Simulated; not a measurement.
# Evanescent states of MoSe2 (P6_3/mmc, 6 atoms a cell, 20.0 Å³ an atom) along the normal of (100)

Level of theory: PBEsol (plane waves, PAW).

The layers are stacked as in 2H-NbSe2, with Mo directly above Mo, unlike ordinary 2H-MoSe2, where Mo sits above Se.

The gap is the functional's own, uncorrected, and κ follows it; spin-orbit coupling is left out.

Energies count from the valence-band top; κ is the least over a 10×4 mesh across the current.

```json
[
 {"E (eV)": "0.03", "κ (1/Å)": "0.081", "where": "Γ"},
 {"E (eV)": "0.09", "κ (1/Å)": "0.142", "where": "Γ"},
 {"E (eV)": "0.15", "κ (1/Å)": "0.185", "where": "Γ"},
 {"E (eV)": "0.21", "κ (1/Å)": "?", "where": "off Γ"},
 {"E (eV)": "0.27", "κ (1/Å)": "?", "where": "off Γ"},
 {"E (eV)": "0.33", "κ (1/Å)": "?", "where": "off Γ"},
 {"E (eV)": "0.39", "κ (1/Å)": "?", "where": "off Γ"},
 {"E (eV)": "0.45", "κ (1/Å)": "?", "where": "off Γ"},
 {"E (eV)": "0.51", "κ (1/Å)": "?", "where": "off Γ"},
 {"E (eV)": "0.57", "κ (1/Å)": "?", "where": "off Γ"},
 {"E (eV)": "0.63", "κ (1/Å)": "0.139", "where": "off Γ"},
 {"E (eV)": "0.69", "κ (1/Å)": "0.109", "where": "off Γ"},
 {"E (eV)": "0.75", "κ (1/Å)": "0.061", "where": "off Γ"}
]
```

Complete the blanks.


- 0.21, κ (1/Å): 0.196
- 0.27, κ (1/Å): 0.198
- 0.33, κ (1/Å): 0.198
- 0.39, κ (1/Å): 0.198
- 0.45, κ (1/Å): 0.194
- 0.51, κ (1/Å): 0.179
- 0.57, κ (1/Å): 0.161
